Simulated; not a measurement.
## Worked sum: reaction energy

Consider the reaction energy. Reaction: CoC16 (Cm) → 10 C (graphite) + CoC6 (Amm2). Negative: the products are lower in energy.

CoC6 (Amm2), 7 atoms in the cell; this is a structure built by hand that this text hasn't matched to a measured one; spin state with PBE: net moment 1.0 μB a cell. Conventional cell: a = 3.4910 Å, b = 7.4835 Å, c = 4.3459 Å, α = 90.00°, β = 90.00°, γ = 90.00°.

CoC16 (Cm), 17 atoms in the cell; this is a structure built by hand that this text hasn't matched to a measured one; spin state with PBE: net moment 1.2 μB a cell. Conventional cell: a = 8.583 Å, b = 4.954 Å, c = 6.962 Å, α = γ = 90.00°, β = 101.51°.

Setting: static, neutral cells (PAW) whose structures rest at the PBE+D3(BJ) level. The program runs with its default PAW set. Other levels take these structures. The lattices are those relaxed with PBE+D3(BJ), so at other levels the solids can be strained. Larger cells are relaxed on a coarser mesh till forces fall under 0.03 eV/Å, which some starts already meet. A dispersion term (D3(BJ), or D4 for r2SCAN) was computed beside these levels and is taken off wherever the name lacks it. No search over spin orders was made beyond those shown. Where moments are parallel, another order may lie lower.

Total energies of the cells in eV, at zero smearing width. They compare only within one column; the weights balance every element.

| cell | atoms | weight | PBE |
|---|---|---|---|
| C (graphite) | 4 | +5/2 | -1003.71719 |
| CoC6 (Amm2) | 7 | +1 | -6628.79535 |
| CoC16 (Cm) | 17 | −1 | -9138.42806 |

PBE: 5/2 × (-1003.71719) + (-6628.79535) − (-9138.42806) = 0.340 eV. Plain PBE misses most of the dispersion binding between carbon layers, which doesn't cancel here, so this value is no reliable guide to the stability of these layered cells.

What follows from the PBE value: Per mole of the reaction as written, 0.340 eV × 96.485 = 32.8 kJ.
